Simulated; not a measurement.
A geometry from early in the relaxation of the (10-11) surface of Bi2Te3 in its 1x1 cell (cut with top plane Te, bottom plane Te), relaxed from an ideal cut (the real face may reconstruct), outermost plane spacing 0.79 Å in the ideal cut (one of several cuts of this face), with 1 Te a cell over the bulk's ratio, from a spin-polarised start.

Host crystal: Bi2Te3, with a band gap (PBE-D3(BJ), scalar-relativistic without spin-orbit coupling).

```yaml
crystal:
  lattice:
    - [4.38739, 0.00000, 0.00000]
    - [2.19370, 10.17221, 0.00000]
    - [0.00000, 0.00000, 27.50000]
  atoms:
    - { symbol: Te, position: [0.52625, 0.94810, 0.29730] }
    - { symbol: Te, position: [0.22106, 0.55646, 0.32781] }
    - { symbol: Bi, position: [0.95099, 0.09816, 0.35163] }
    - { symbol: Bi, position: [0.63965, 0.71935, 0.37109] }
    - { symbol: Te, position: [0.35453, 0.29092, 0.40193] }
    - { symbol: Te, position: [0.04346, 0.91249, 0.43162] }
    - { symbol: Te, position: [0.74217, 0.51631, 0.46056] }
    - { symbol: Bi, position: [0.44749, 0.10472, 0.48503] }
    - { symbol: Bi, position: [0.16878, 0.66274, 0.51497] }
    - { symbol: Te, position: [0.87410, 0.25115, 0.53944] }
    - { symbol: Te, position: [0.57281, 0.85497, 0.56838] }
    - { symbol: Te, position: [0.26174, 0.47655, 0.59807] }
    - { symbol: Bi, position: [0.97662, 0.04812, 0.62891] }
    - { symbol: Bi, position: [0.66528, 0.66931, 0.64837] }
    - { symbol: Te, position: [0.39521, 0.21100, 0.67219] }
    - { symbol: Te, position: [0.09002, 0.81936, 0.70270] }
```

Model: 16-atom slab, Bi6Te10, 11.3 Å thick at the start, 6x3x1 mesh, Fermi-Dirac 0.025 eV, dipole correction, one frame; held to the part of the start's symmetry that mesh and held atoms allow; spin-polarised from one start with parallel moments (other orders not tried), no spin-orbit, no U.

Question: Which of the free atoms feel forces over three tenths of the largest in PBE with D3(BJ) dispersion, and what are they?

Answer: 

```json
[
 {"atom": "Te6", "Fx (eV/Å)": "0.00", "Fy": "-0.24", "Fz": "0.25"},
 {"atom": "Te11", "Fx (eV/Å)": "0.00", "Fy": "0.24", "Fz": "-0.25"},
 {"atom": "Bi3", "Fx (eV/Å)": "0.00", "Fy": "0.21", "Fz": "-0.15"},
 {"atom": "Bi14", "Fx (eV/Å)": "0.00", "Fy": "-0.21", "Fz": "0.15"},
 {"atom": "Te1", "Fx (eV/Å)": "0.00", "Fy": "-0.16", "Fz": "-0.16"},
 {"atom": "Te16", "Fx (eV/Å)": "0.00", "Fy": "0.16", "Fz": "0.16"},
 {"atom": "Te7", "Fx (eV/Å)": "0.00", "Fy": "-0.10", "Fz": "0.14"},
 {"atom": "Te10", "Fx (eV/Å)": "0.00", "Fy": "0.10", "Fz": "-0.14"},
 {"atom": "Te2", "Fx (eV/Å)": "0.00", "Fy": "-0.15", "Fz": "0.05"},
 {"atom": "Te15", "Fx (eV/Å)": "0.00", "Fy": "0.15", "Fz": "-0.05"},
 {"atom": "Bi8", "Fx (eV/Å)": "0.00", "Fy": "0.08", "Fz": "0.08"},
 {"atom": "Bi9", "Fx (eV/Å)": "0.00", "Fy": "-0.08", "Fz": "-0.08"},
 {"atom": "Te5", "Fx (eV/Å)": "0.00", "Fy": "0.05", "Fz": "-0.09"},
 {"atom": "Te12", "Fx (eV/Å)": "0.00", "Fy": "-0.05", "Fz": "0.09"}
]
```
